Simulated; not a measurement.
**Response to strain in MgS**

The parent structure is MgS in the rock salt structure (space group Fm-3m, No. 225; a = 5.182 Å). Axes: x, y, z lie along the cube axes.

Strains are applied to the cell and any free atomic positions relax; under biaxial strain the out-of-plane vector relaxes too; under stress the whole cell relaxes.

Level of theory: PBEsol, PAW, 420 eV (spin-orbit coupling left out).

| change | volume per atom | electron mass | gap character | band gap |
|---|---|---|---|---|
| base | 17.39 Å³ | 0.53 mₑ along k, 0.29 mₑ across (at X) | indirect, Γ → X | 2.73 eV |
| biaxial strain −4.71 %, plane normal [001], relaxed out of plane | 16.22 Å³ | 0.50 mₑ along k, 0.30 mₑ across (at X) | indirect, Γ → X | 2.59 eV |
| isotropic strain +0.73 % | 17.78 Å³ | 0.53 mₑ along k, 0.29 mₑ across (at X) | indirect, Γ → X | 2.68 eV |
| uniaxial strain ε_zz = −4.01 % | 16.70 Å³ | 0.49 mₑ along k, 0.31 mₑ across (at M) | indirect, Γ → M | 2.61 eV |
| uniaxial stress, 3 GPa compression along z | 17.20 Å³ | 0.50 mₑ along k, 0.30 mₑ across (at M) | indirect, Γ → M | 2.63 eV |
| uniaxial stress, 3 GPa tension along x | 17.66 Å³ | 0.51 mₑ along k, 0.29 mₑ across (at X) | indirect, Γ → X | 2.57 eV |

Effective masses come from finite differences of ±0.01 Å⁻¹. Along k means along the line from Γ to the band edge. Beyond what the load breaks, stability against distortions was not tested. Labels are those of the standard path for the cell's own space group.
